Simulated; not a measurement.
Consider this model of liquid or glassy (it is in mid-quench) Si$_{28}$C$_{28}$H$_{10}$. The frame is taken from the quench, at a set temperature of 1740 K (mean kinetic temperature of the ramp that ends there 2056 K), run with the CHGNet potential and a short-range wall. The volume is set by the preparation, not predicted. It is a model cell: composition and starting density were chosen by hand, and all elements were melted together. Levels lie close to the Fermi energy in this frame, and no moments were tried. The stretch lasted under a few ps.

```
CELL_PARAMETERS angstrom
      9.09529     0.00000     0.00000
      0.00000     9.09529     0.00000
      0.00000     0.00000     9.09529
ATOMIC_POSITIONS crystal
  Si 0.68203 0.68130 0.29099
  Si 0.70583 0.14077 0.86094
  Si 0.69413 0.86582 0.65246
  Si 0.26843 0.19264 0.28982
  Si 0.01764 0.97635 0.80070
  Si 0.90685 0.51055 0.15517
  Si 0.10551 0.52947 0.65023
  Si 0.08119 0.37855 0.91174
  Si 0.80773 0.91916 0.04084
  Si 0.70390 0.63539 0.93409
  Si 0.69710 0.08322 0.37364
  Si 0.13723 0.79165 0.46140
  Si 0.13014 0.69071 0.09851
  Si 0.01716 0.34647 0.49525
  Si 0.39675 0.36074 0.48383
  Si 0.82000 0.44451 0.37831
  Si 0.89625 0.23541 0.06621
  Si 0.41566 0.00452 0.39745
  Si 0.96473 0.71518 0.63352
  Si 0.30560 0.22638 0.82637
  Si 0.20946 0.09419 0.03759
  Si 0.33610 0.57296 0.76800
  Si 0.32879 0.35398 0.06193
  Si 0.28122 0.00749 0.62356
  Si 0.24574 0.48349 0.27589
  Si 0.49055 0.70168 0.48675
  Si 0.56541 0.22907 0.16870
  Si 0.51471 0.50571 0.18766
  C  0.44228 0.79107 0.80477
  C  0.70715 0.57563 0.12109
  C  0.56534 0.01498 0.22966
  C  0.41592 0.15232 0.65527
  C  0.91363 0.07246 0.93986
  C  0.61954 0.04281 0.54536
  C  0.61167 0.96691 0.92195
  C  0.20357 0.32891 0.40592
  C  0.52268 0.95895 0.07444
  C  0.80092 0.83178 0.37039
  C  0.42445 0.57094 0.36917
  C  0.68674 0.26499 0.02984
  C  0.35622 0.76317 0.93851
  C  0.32910 0.86035 0.47353
  C  0.42714 0.83329 0.07051
  C  0.41420 0.39877 0.76045
  C  0.89174 0.72302 0.94602
  C  0.41804 0.71136 0.66664
  C  0.56258 0.41069 0.74736
  C  0.68102 0.49501 0.78775
  C  0.25485 0.65413 0.95293
  C  0.08868 0.10256 0.65758
  C  0.99373 0.72481 0.85556
  C  0.85148 0.94538 0.27068
  C  0.84530 0.85501 0.51831
  C  0.59014 0.84638 0.83385
  C  0.97053 0.17897 0.60647
  C  0.56803 0.13069 0.67234
  H  0.97103 0.96999 0.30759
  H  0.76664 0.52427 0.70608
  H  0.73714 0.27121 0.36070
  H  0.06520 0.94573 0.45762
  H  0.70647 0.36722 0.98727
  H  0.35774 0.82706 0.17456
  H  0.85395 0.21280 0.65765
  H  0.14258 0.10460 0.31678
  H  0.73231 0.57666 0.44192
  H  0.16569 0.95511 0.95780
```

Calculation: PBE, scalar-relativistic without spin-orbit coupling (plane waves to 420 eV, PAW). Sampling: one k-point at (1/4, 1/4, 1/4); Fermi-Dirac width 0.1 eV; no spin polarisation. One k-point is coarse where levels lie close to the Fermi energy, as here: forces can move by some tenths of an eV/Å on a denser mesh.

Problem. What static pressure (without the ions' kinetic part) does the frame have on this sampling and cutoff?

Solution. 6.06 GPa

Problem. List the forces that the calculation returns.

Solution. 
```csv
atom,Fx,Fy,Fz
Si1,0.91,2.52,1.68
Si2,-0.80,-0.88,-0.44
Si3,-0.46,1.00,-2.12
Si4,1.26,-2.02,-1.53
Si5,0.60,-1.50,0.53
Si6,0.67,-0.07,-0.59
Si7,0.59,-2.57,0.94
Si8,0.39,-0.47,-0.34
Si9,1.24,0.03,1.01
Si10,0.04,1.26,-1.48
Si11,2.30,-0.61,-2.66
Si12,0.44,0.31,-1.23
Si13,-1.81,-0.89,2.33
Si14,1.46,-0.68,0.35
Si15,0.77,-0.43,0.57
Si16,0.52,-1.48,0.17
Si17,1.59,0.59,0.24
Si18,3.72,3.56,-2.89
Si19,-1.05,2.32,0.93
Si20,-0.14,0.84,-1.03
Si21,-0.06,1.24,-0.01
Si22,-4.63,-0.56,1.05
Si23,0.34,0.66,0.92
Si24,-1.61,0.17,0.37
Si25,-0.66,2.07,0.19
Si26,0.58,3.49,0.80
Si27,-3.11,0.52,2.25
Si28,-0.40,-1.45,-0.18
C29,0.62,-0.83,-1.99
C30,-1.35,0.46,1.49
C31,-2.43,0.96,-2.17
C32,-0.43,-0.62,1.77
C33,-1.75,-0.61,0.21
C34,-1.57,-0.19,1.82
C35,1.10,1.96,6.47
C36,-1.55,2.82,1.66
C37,1.11,-2.00,0.13
C38,1.23,-0.03,-0.86
C39,-1.27,-4.39,-2.73
C40,2.41,-3.06,-2.07
C41,3.17,2.56,1.92
C42,-0.93,-2.26,1.26
C43,-2.35,1.63,0.53
C44,1.56,-1.35,0.68
C45,-6.41,0.43,4.43
C46,0.78,1.17,3.07
C47,0.92,1.12,0.76
C48,-0.68,-0.06,-0.94
C49,0.80,-1.43,-2.74
C50,0.35,-1.38,0.60
C51,4.54,2.56,-6.35
C52,0.71,0.67,-0.50
C53,-0.11,-3.00,1.58
C54,0.45,-2.69,-2.13
C55,-0.75,2.78,-0.84
C56,0.75,0.19,-1.31
H57,-1.17,0.33,-0.94
H58,0.09,-0.56,-0.05
H59,-0.13,0.04,0.03
H60,0.35,-0.52,-0.39
H61,-0.42,2.70,-0.70
H62,0.71,-0.59,-0.80
H63,1.77,-1.43,-0.28
H64,-1.78,-1.54,-0.09
H65,-0.47,0.31,0.46
H66,-0.58,-1.13,-0.82
```
(forces in eV/Å)
